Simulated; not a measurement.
Starting geometry of a relaxation of a model of amorphous Al$_{60}$O$_{96}$H$_{12}$, as a machine-learned potential (CHGNet) left it. It is a model cell: composition and starting density were chosen by hand, and all elements were melted together.

```xyz
168
Lattice="12.2971 0.0000 0.0000 0.0000 12.2971 0.0000 0.0000 0.0000 12.2971" Properties=species:S:1:pos:R:3 pbc="T T T"
Al     9.6709     6.4367     8.5840
Al    10.4123     4.8976     1.7853
Al     7.8291     4.3552     8.0076
Al     1.7454     7.4245     9.4022
Al     6.2884    11.3635     9.3383
Al     9.0679     2.3911     0.5329
Al    12.2606     8.1264     1.4467
Al     2.6351     9.0453     7.4495
Al     4.8946     6.9567     8.7077
Al     1.2272    11.5984     8.0973
Al     7.5296     6.5827     2.7967
Al    12.0394    10.6746     6.0038
Al     8.9481     4.3880    10.9390
Al     5.0385     3.7644     8.6856
Al     8.1223    11.5564     0.7811
Al     4.9719    10.4442    12.1745
Al     6.9555     9.6357     4.4040
Al     2.2507    11.7173     5.5325
Al     1.7410     0.4984    11.0269
Al     1.9761    10.4878     1.1314
Al     1.3644     4.9345    10.5473
Al    12.0744    11.7027     3.4302
Al     8.1440     7.2104     5.8853
Al     6.4195     0.4192     4.9677
Al     1.0219     5.8771     7.1333
Al     7.6605     8.8511     8.8295
Al     2.8800     7.6885     0.0423
Al     8.5821     1.9214     5.4094
Al     7.0089     6.2457    10.6442
Al    11.2769     7.6523     6.1821
Al     0.1690    10.2715    10.8117
Al     4.3784    10.5995     2.9384
Al     3.3228     5.1339     5.0888
Al     7.2348     9.0201     1.6425
Al     8.3487     1.6985     9.4588
Al     5.2477     6.0253     1.1743
Al    10.1479     9.8533     0.9685
Al    11.5198     3.1317     6.0280
Al     5.1298     1.1745    10.7540
Al     0.9616     2.5778     0.5171
Al     4.8110     7.7046     5.6708
Al     5.2703    10.5185     6.9354
Al     4.5409     4.4881    11.1373
Al     0.5239     5.9015     3.8434
Al     9.4503    11.8583     4.3918
Al    11.3242     3.8077     8.5862
Al     9.4747     7.0245     0.4445
Al    11.1633     8.7528     8.7529
Al     9.7519     9.0835     3.8374
Al     3.7102     0.8964     8.1674
Al     2.9005     7.6189     3.0005
Al     1.4648     3.0606     3.4614
Al    10.5092     0.6231     7.5791
Al     6.1704     1.1686     1.6547
Al    11.0237     2.4349     3.3497
Al     4.0576     1.0442     3.6464
Al     3.9347     2.5910     1.1523
Al     5.4632     2.7697     6.2311
Al     5.9301     3.8664     3.5415
Al     9.4546    11.1518    10.1076
O      6.0170     9.7922     2.9225
O      7.8959    10.4407     9.7385
O      4.6701     5.3336     9.4185
O      6.4966     7.3971     1.4672
O      2.8424     3.9419    10.5288
O      1.1021     7.2266     2.7990
O      8.6384     2.8008     8.0979
O      3.2823     1.0055     9.9644
O     10.3850     4.3335    12.2538
O      0.6549    11.9643     4.9193
O     11.1564     7.0293     7.8575
O      7.8309     6.0136     4.5462
O      4.9917     6.6869     7.0221
O      7.5888     3.3987     4.1333
O     11.8818    11.8389     7.3638
O      1.6669     8.7141     0.8369
O      0.1745     3.5798     9.9190
O      2.0911     6.6453    11.1375
O      6.9834     1.7093     6.1830
O      5.2334     2.9818    10.3152
O     11.6577     9.5843     0.0596
O      5.1096     1.4040     0.2521
O      9.7761     3.1399     2.1692
O      2.9496     2.2128     2.9028
O      3.8074    10.8291     1.1828
O      0.3251     1.6215    11.4723
O      1.1091     5.7767     9.0182
O      7.9069     3.8180     0.2806
O      6.1189    11.0055     5.4509
O      4.8242     4.0592     4.9360
O      8.4912     5.9253     7.2871
O      8.1377     8.3378     3.1583
O     11.3959     9.2768     6.9416
O      0.4982     8.7225     9.7633
O      0.8122    11.1811     2.1902
O     10.0994     4.8725     9.3864
O      2.6414    10.4495     8.6401
O      8.2585     8.6479     7.0862
O      5.1509    11.4908    10.7647
O      1.6396    11.1407    11.8099
O     10.7501     0.6160     3.4098
O      1.9788     4.7427     3.8221
O      9.5886     0.4537     6.0716
O      2.5393     1.8675     0.2709
O      0.7558    11.8884     9.7600
O     11.2314     6.7391     0.7910
O      1.5914     7.6568     7.5109
O      5.6575     5.8626    11.7113
O      9.3528     8.0544     9.2816
O      1.5709    10.3013     6.5017
O      3.3626    11.7683     4.1680
O      6.6905    10.4383     0.5072
O      8.9712     2.5287    10.8940
O     10.9756    10.5524     4.4683
O      6.5289     7.5055     9.4773
O      7.9986     0.6405     4.1180
O      4.1459     8.8577    11.5957
O     11.5443     4.9605     3.1126
O      6.1597     9.8404     8.2685
O      7.5149     4.7807     9.7311
O      0.2057     6.5939     5.4594
O      4.2770     2.4956     7.6503
O      5.4105     0.0683     2.8711
O      3.6721     6.9228     1.4612
O      8.5886    10.2594     4.7488
O      6.7759     0.8273     9.7654
O      2.3688     0.3880     7.1046
O     10.8969    10.2567     9.7494
O      6.2239     4.0010     7.3870
O      4.0956     9.2582     6.4004
O     10.0495     2.9114     5.0017
O      3.2651     9.2691     3.2335
O      8.8285     8.6627     0.5423
O      9.8338     7.7551     5.1431
O     11.2639     2.2425     7.6059
O      9.0468    10.8050     2.0852
O      9.5336     0.3508     9.0860
O      4.8834     1.4200     5.1188
O      7.8143     1.0057     1.0336
O      5.4172     2.5681     2.4579
O      5.0122    11.9909     7.9481
O     10.4804     1.1833     0.3626
O      2.4392     5.0502     6.5371
O      8.9519     5.9588     1.8592
O      6.1484     5.2970     2.5776
O      4.2477     4.2693     0.6295
O      3.5144     8.0416     9.1313
O      9.4237    11.3171    11.8849
O      6.5025     8.1323     5.2699
O     11.9445     4.5315     7.0578
O      0.8338     4.3645    12.2912
O     10.9143     8.9091     2.4235
O      8.6191     6.2235    11.4082
O      0.2334     2.6622     4.6642
O      3.7439     6.8217     4.4699
O      0.3079     2.5862     2.1507
H      8.2663     3.3796     3.4030
H      2.9148    10.3893     9.5687
H      8.4235     9.4456     6.5317
H      7.9152     4.5236     0.9587
H      0.1670     2.7020    10.4590
H      0.7425     5.0779     0.6534
H     10.1590     0.2837     0.0104
H     11.3324     1.3711    12.0773
H      7.9542     5.0394     4.6524
H      4.0691     8.6723    10.5974
H     11.2791     4.3968    11.8565
H      2.8025     2.9688    10.3995
```

Calculation: PBE, scalar-relativistic without spin-orbit coupling (plane waves to 420 eV, PAW). Sampling: the zone centre alone; Fermi-Dirac width 0.02 eV; no spin polarisation. The cell may change its volume and shape.

Bonds are counted up to Al-Al 2.66 Å, Al-O 2.32 Å, Al-H 1.82 Å, O-O 1.58 Å, O-H 1.22 Å, H-H 0.90 Å. Two cations that share two anions don't count as bonded, nor two that share one unless they lie closer than Al-Al 2.59 Å.

Q: What does the relaxation do?

A: The energy falls by 5 meV/atom in 28 steps, and the largest force component goes from 0.34 to 0.027 eV/Å. The run converged. The volume changes by -1.1 %, to 1838.4 Å³ (the energy change holds a step of up to some meV/atom where a fresh plane-wave basis is taken at the new cell). Stress components of up to 0.0 GPa stay. Mean coordination at one set of cut-offs (metal atoms count anions alone where O, N, F or Cl are present): Al 4.52 to 4.52, O 2.95 to 2.95, H 1.00 to 1.00.

Q: How do the atoms move (Å, apart from the cell's own change and a common shift)?

A: 
```csv
atom,dx,dy,dz
H168,-0.10,0.15,0.67
Al28,0.04,-0.07,0.61
O110,-0.02,-0.13,-0.51
H158,-0.11,-0.36,-0.36
H157,-0.20,-0.26,0.39
Al8,-0.19,0.03,-0.46
O97,-0.18,-0.15,-0.29
O74,-0.25,0.11,0.22
O79,-0.11,-0.11,0.29
O116,0.08,0.09,0.29
O136,-0.21,-0.11,-0.12
O103,0.07,-0.09,0.23
Al2,-0.17,-0.12,0.14
H160,-0.21,-0.10,0.01
O147,0.08,-0.03,0.21
Al53,0.18,-0.04,0.13
O67,0.00,-0.02,-0.22
O131,-0.08,-0.06,0.19
O70,-0.02,0.21,0.01
H167,-0.01,-0.12,0.17
O123,0.02,0.01,-0.20
Al45,0.02,0.07,0.18
Al24,0.04,0.02,0.18
O83,-0.12,-0.08,0.10
Al56,0.11,0.06,-0.11
H166,-0.06,-0.14,-0.08
O104,0.00,0.13,-0.10
O69,-0.06,-0.10,0.11
Al18,-0.01,0.03,-0.15
O95,0.05,0.14,-0.02
O127,0.08,-0.12,-0.05
Al54,-0.01,0.06,-0.14
Al55,-0.11,-0.03,0.09
O138,0.10,0.05,-0.10
O106,0.06,0.08,-0.11
H165,-0.13,0.01,-0.03
O75,0.11,-0.08,0.02
Al46,0.11,0.03,0.06
O107,0.12,-0.06,-0.01
O135,0.10,-0.01,0.08
O111,0.06,0.07,-0.09
O113,0.02,0.04,-0.11
Al15,-0.07,-0.03,-0.09
O132,0.06,0.01,0.10
O68,0.07,-0.07,-0.06
O88,-0.09,-0.08,-0.01
O90,-0.12,0.01,0.02
O112,-0.03,-0.06,-0.09
H162,-0.08,0.01,0.09
Al59,-0.10,0.06,0.00
O139,0.00,-0.02,-0.11
O81,0.00,0.10,-0.05
Al34,0.09,0.07,-0.01
O130,0.02,-0.05,-0.09
O133,0.02,-0.08,-0.06
Al20,-0.01,0.07,-0.07
Al42,0.03,-0.10,0.00
Al50,0.07,-0.05,-0.06
O71,0.10,-0.01,-0.01
O100,0.06,0.03,-0.07
O143,-0.06,-0.07,0.02
O65,0.01,0.04,0.08
O82,-0.03,0.05,-0.07
Al21,0.02,0.07,0.05
O62,0.03,0.03,-0.08
H164,0.00,0.02,-0.09
Al35,0.01,0.02,-0.09
O151,-0.06,0.02,0.06
O137,0.06,0.04,0.05
Al16,-0.03,-0.05,-0.06
O152,-0.02,0.07,-0.05
Al10,0.04,0.05,0.05
O141,0.02,-0.07,-0.03
O101,-0.05,-0.03,0.06
O142,-0.01,0.06,-0.05
O128,0.04,0.04,-0.06
O126,0.01,0.00,-0.08
O154,-0.08,0.01,-0.01
Al33,-0.08,-0.01,-0.01
Al22,0.03,0.07,0.02
O118,-0.07,0.00,0.01
O145,-0.06,0.05,0.01
O153,0.05,-0.05,-0.01
O91,0.07,0.00,-0.02
O114,0.07,0.00,0.00
O119,0.00,-0.07,0.00
Al37,-0.03,-0.02,-0.06
O105,0.01,0.07,0.01
O77,0.04,0.02,0.06
Al47,0.05,-0.05,0.00
Al19,0.06,0.03,-0.02
O61,0.05,0.05,0.00
O98,0.07,-0.01,0.01
O73,0.07,0.01,0.02
Al1,0.06,-0.03,0.01
Al12,0.03,-0.01,-0.06
O129,-0.02,0.06,-0.04
Al41,0.05,-0.05,0.00
Al11,-0.03,0.06,0.02
Al14,-0.07,0.00,-0.01
O149,0.05,0.04,0.01
O156,-0.06,-0.03,0.02
O115,0.06,-0.02,0.00
O78,-0.03,0.03,0.05
Al38,-0.02,-0.02,0.06
O125,0.05,0.05,0.01
Al39,0.01,0.01,-0.06
O93,0.06,-0.01,-0.01
Al32,0.04,0.03,-0.04
O64,0.01,0.05,0.04
Al4,0.05,0.03,0.01
Al3,-0.01,0.03,-0.05
O76,-0.01,0.06,0.01
Al17,0.04,0.02,-0.04
O134,0.05,0.02,-0.03
O87,-0.03,0.03,0.04
Al29,0.05,0.01,-0.02
Al40,-0.05,0.02,0.01
Al27,0.01,0.03,0.05
Al6,0.01,0.03,-0.04
Al36,0.00,0.05,0.02
Al52,-0.03,-0.03,-0.03
O80,0.01,0.02,-0.05
Al57,0.01,0.05,-0.01
Al43,0.04,0.03,0.01
O122,-0.03,-0.01,-0.04
O109,0.05,-0.02,0.00
O146,0.00,0.04,0.02
O92,0.03,0.04,0.02
O108,0.03,0.03,0.01
O120,0.03,-0.02,-0.04
Al5,0.00,-0.03,-0.04
Al51,0.01,0.03,0.04
O148,0.02,0.03,-0.03
O102,-0.04,-0.01,-0.03
Al58,0.01,0.03,-0.03
Al44,-0.03,-0.01,-0.03
O140,-0.01,0.03,-0.04
O150,-0.04,0.02,0.02
H163,-0.02,0.04,0.01
Al60,0.04,0.02,-0.01
O117,0.01,-0.04,-0.01
Al9,0.03,0.01,0.03
O96,0.04,-0.01,0.01
H161,0.04,0.01,0.00
Al31,0.03,0.02,-0.02
O84,-0.01,-0.01,-0.04
H159,0.03,0.00,0.02
Al49,0.03,0.01,0.01
Al26,0.03,-0.01,0.01
Al48,0.04,0.00,0.00
O121,0.03,-0.01,0.00
O155,-0.03,-0.01,0.02
Al7,0.00,0.03,-0.02
O72,-0.01,0.03,-0.02
Al25,-0.03,0.01,0.02
O144,-0.03,-0.01,0.00
O124,-0.01,0.03,0.02
O66,-0.02,0.02,0.01
O85,-0.01,-0.03,-0.01
O86,0.02,0.00,-0.02
O94,0.02,0.01,0.00
Al23,0.02,0.00,0.00
Al30,0.01,-0.01,-0.02
Al13,-0.01,0.00,-0.02
O99,0.02,0.00,-0.01
O63,0.00,0.01,0.02
O89,0.01,0.00,-0.01
```
